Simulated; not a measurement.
# CsPbCl3, response to strain

The reference is CsPbCl3 in the cubic perovskite structure (space group Pm-3m, No. 221; a = 5.5209 Å). Axes: x, y, z lie along the cube axes.

Strains are applied to the cell and any free atomic positions relax; under biaxial strain the out-of-plane vector relaxes too.

Computed with LDA/PAW, no spin-orbit coupling.

Notes on the quantities. pressure: mean of the normal stresses, compression positive.

```csv
variant,pressure,out-of-plane strain,band gap,hole mass
base,0.00 GPa,–,1.53 eV,0.14 mₑ (at R)
"biaxial strain +0.60 %, plane normal [001], relaxed out of plane",-0.30 GPa,-0.15 %,1.56 eV,–
"biaxial strain +1.20 %, plane normal [001], relaxed out of plane",-0.57 GPa,-0.29 %,1.59 eV,"0.15 mₑ out of plane, 0.16 mₑ in plane (at R)"
"biaxial strain +1.80 %, plane normal [001], relaxed out of plane",-0.83 GPa,-0.44 %,1.61 eV,"0.15 mₑ out of plane, 0.17 mₑ in plane (at R)"
"biaxial strain +2.40 %, plane normal [001], relaxed out of plane",-1.06 GPa,-0.57 %,1.64 eV,"0.15 mₑ out of plane, 0.18 mₑ in plane (at R)"
"biaxial strain +3.00 %, plane normal [001], relaxed out of plane",-1.28 GPa,-0.71 %,1.66 eV,"0.15 mₑ out of plane, 0.18 mₑ in plane (at R)"
```

With Pb present, leaving out spin-orbit coupling can change the band edges. Masses are band curvatures over ±0.01 Å⁻¹ around the edge. Stability against distortions was not tested. Many cubic perovskites are stable only at high temperature; tilts and polar distortions were not tested. This is not the structure that CsPbCl3 has at room temperature and ambient pressure.
